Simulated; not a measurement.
Starting structure for a constructed model of the (111)B surface of zinc-blende InAs, As-terminated, In trimer, 2x2 (bottom of the slab: 3 H on 4 bottom sites).

```
CELL_PARAMETERS angstrom
      8.74788     0.00000     0.00000
     -4.37394     7.57589     0.00000
      0.00000     0.00000    32.00000
ATOMIC_POSITIONS crystal
  In 0.33333 0.16667 0.30706
  In 0.83333 0.16667 0.30706
  In 0.33333 0.66667 0.30706
  In 0.83333 0.66667 0.30706
  As 0.16667 0.33333 0.33496
  As 0.66667 0.33333 0.33496
  As 0.16667 0.83333 0.33496
  As 0.66667 0.83333 0.33496
  In 0.16667 0.33333 0.41866
  In 0.66667 0.33333 0.41866
  In 0.16667 0.83333 0.41866
  In 0.66667 0.83333 0.41866
  As 0.00000 0.00000 0.44656
  As 0.50000 0.00000 0.44656
  As 0.00000 0.50000 0.44656
  As 0.50000 0.50000 0.44656
  In 0.00000 0.00000 0.53026
  In 0.50000 0.00000 0.53026
  In 0.00000 0.50000 0.53026
  In 0.50000 0.50000 0.53026
  As 0.33333 0.16667 0.55816
  As 0.83333 0.16667 0.55816
  As 0.33333 0.66667 0.55816
  As 0.83333 0.66667 0.55816
  In 0.33333 0.16667 0.64187
  In 0.83333 0.16667 0.64187
  In 0.33333 0.66667 0.64187
  In 0.83333 0.66667 0.64187
  As 0.16667 0.33333 0.66977
  As 0.66667 0.33333 0.66977
  As 0.16667 0.83333 0.66977
  As 0.66667 0.83333 0.66977
  H  0.33333 0.16667 0.25112
  H  0.83333 0.16667 0.25112
  H  0.33333 0.66667 0.25112
  In 0.22512 0.27488 0.74888
  In 0.22512 0.95023 0.74888
  In 0.54977 0.27488 0.74888
```

Method: PBE (plane waves to 420 eV, PAW).

Set-up: 38 atoms, 15.9 Å thick at the start with caps and adatoms; mesh 3x3x1; 0.025 eV smearing; dipole correction on; 8 atoms held, the rest relaxed; start symmetry kept, larger cells not searched; no spin, no spin-orbit, no U. Held atoms (counted from 1): 9, 10, 11, 12, 13, 14, 15, 16.

Which atoms move most when this structure relaxes, how far, and what energy is gained?

the energy falls by 2.00 eV; 3 In–In bonds formed; 3 In–In bonds broke. It is one candidate, not shown to be the stable structure of the face. Moves over a fifth of the largest (Å, atoms counted from 1):

| atom | Δx | Δy | Δz |
|---|---|---|---|
| In37 | 2.17 | -2.17 | -0.36 |
| In38 | 2.96 | -0.79 | -0.36 |
| In36 | 1.39 | -0.80 | -0.36 |

Path of the relaxation:

```json
[
 {"step": "1", "E − E_final (eV)": "2.003"},
 {"step": "5", "E − E_final (eV)": "0.899"},
 {"step": "8", "E − E_final (eV)": "0.806"},
 {"step": "12", "E − E_final (eV)": "0.535"},
 {"step": "16", "E − E_final (eV)": "0.306"},
 {"step": "20", "E − E_final (eV)": "0.123"},
 {"step": "23", "E − E_final (eV)": "0.022"},
 {"step": "27", "E − E_final (eV)": "0.000"}
]
```
